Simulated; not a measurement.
Start from ZnS in the zinc blende structure (space group F-43m, No. 216; a = 5.4434 Å). Axes: x, y, z lie along the cube axes.

Level of theory: PBE (PAW; 420 eV plane waves; scalar-relativistic without spin-orbit coupling).

Base values:

* **Pressure**: 0.01 GPa
* **Band gap**: 2.02 eV
* **Valence-band top at Γ**: 0.00, 0.00, 0.00 eV

The change: biaxial strain −1.25 %, plane normal [111], relaxed out of plane (Cartesian); in-plane vectors clamped, the third vector and the atoms free.

**Question.** Predict the new pressure, energy relative to the base, band gap and valence-band top at Γ.

**Answer.** The pressure (mean of the normal stresses, compression positive) rises by 1.266 GPa, from 0.01 GPa to 1.27 GPa; the energy goes up by 3.0 meV/atom; the band gap rises by 0.03 eV to 2.05 eV; the valence-band top at Γ (three highest levels, from the VBM) changes from 0.00, 0.00, 0.00 eV to 0.00, 0.00, -0.11 eV.

No phonon test of stability was made.
